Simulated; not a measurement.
**A computed series for SiO2: pressure series**

Start from SiO$_{2}$ in the β-quartz structure (space group P6_222, No. 180; a = 5.105 Å, c = 5.585 Å). This is the high-temperature form of quartz; on cooling it distorts to α-quartz.

Cell and atoms are relaxed at each pressure within the P6_222 symmetry, so the distortion to α-quartz is shut out.

The values are results of PBE/PAW, scalar-relativistic without spin-orbit coupling, not measurements.

Computed cases, in order: pressure −1 GPa; 0 GPa (base); pressure 0.9 GPa; pressure 2.1 GPa; pressure 22.5 GPa.

Task: Between which two neighbouring cases does the gap turn between direct and indirect?

Result: Between pressure 2.1 GPa (5.62 eV, indirect, M → Γ) and pressure 22.5 GPa (5.79 eV, direct at Γ). The whole series: pressure −1 GPa: 5.51 eV, indirect, Γ–A (75 % along) → Γ; 0 GPa (base): 5.55 eV, indirect, Γ–A (75 % along) → Γ; pressure 0.9 GPa: 5.58 eV, indirect, Γ–A (75 % along) → Γ; pressure 2.1 GPa: 5.62 eV, indirect, M → Γ; pressure 22.5 GPa: 5.79 eV, direct at Γ.

Load acts through the strain it causes; cell and atoms are relaxed under it. Whether these cells are dynamically stable was not tested. No other phases were tried under pressure.
